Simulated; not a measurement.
Antifluorite Li₂Se, treated with PBEsol (plane waves, PAW).

Numerical settings: plane-wave cutoff 520 eV, 10×10×10 k mesh, Fermi–Dirac smearing 0.01 eV, scalar-relativistic PAW data made under PBE.

Computed at the level's own relaxed cell.

Question: What does this level give for the pressure derivative B′ of the bulk modulus, equilibrium lattice constant a, bulk modulus, smallest direct gap on the k points sampled and band gap?

Answer: 
* **pressure derivative B′ of the bulk modulus**: 3.9
* **equilibrium lattice constant a**: 5.945 Å
* **bulk modulus**: 35.1 GPa
* **smallest direct gap on the k points sampled**: 3.36 eV
* **band gap**: 2.82 eV (indirect)

Measured, for comparison: lattice constant a 6.002 Å (temperature not stated, no zero-point or thermal correction; as tabulated in Syrotyuk et al. (2015), arXiv:1510.06546). Computed (rounded) less measured: lattice constant a -0.9 %. A static lattice is as a rule a little smaller and stiffer than an uncorrected measurement, which narrows the difference in the lattice constant a and would widen misses of the other sign.

Spin–orbit coupling is not included.

The computed numbers hold no vibrational or temperature effects.

It cost about 26 core-seconds (a rough figure) of CPU time.
